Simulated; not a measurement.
The reference is a hypothetical crystal of BN (space group P6_422, No. 181), made by putting B and N on the sites of a known structure type.

```xyz
6
Lattice="2.5952 0.0000 0.0000 -1.2976 2.2475 0.0000 0.0000 0.0000 5.7967" Properties=species:S:1:pos:R:3 pbc="T T T"
B      0.6488     1.1238     0.9661
B      1.2976     0.0000     2.8984
B     -0.6488     1.1238     4.8306
N      0.6488     1.1238     3.8645
N      1.2976     0.0000     0.0000
N     -0.6488     1.1238     1.9322
```

Levels (PAW): PBEsol (420 eV, without spin-orbit coupling); r2SCAN (500 eV, without spin-orbit coupling); HSE06 (420 eV, scalar-relativistic without spin-orbit coupling).

One geometry, relaxed with PBEsol, under each level:

Notes on the quantities. band gap: uncertain, since a band edge found is a saddle point, so the true gap may be smaller.

| level | band gap | lowest conduction level above the VBM at special points | pressure |
|---|---|---|---|
| PBEsol | 3.60 eV | M 3.60 eV; L 4.80 eV; A 5.85 eV; K 6.27 eV | 0.01 GPa |
| r2SCAN | (withheld) | (withheld) | (withheld) |
| HSE06 | 5.01 eV | M 5.01 eV; L 6.29 eV; A 7.37 eV; Γ 8.29 eV | – |

Question: Give the withheld r2SCAN results.

Answer: 
- r2SCAN, band gap: 4.24 eV
- r2SCAN, lowest conduction level above the VBM at special points: M 4.24 eV; L 5.48 eV; A 6.52 eV; K 6.97 eV
- r2SCAN, pressure: 3.19 GPa

The other levels were not relaxed again; they use the same geometry. HSE06 was sampled on its mesh, a few special points and the semilocal edge points, so its gap is an upper bound. K was not among them, so its absence from the HSE06 row says nothing about its level. Each relaxation kept the symmetry of its starting cell; stability was not tested. The base started in P3_121 and relaxed to P6_422 at this level.
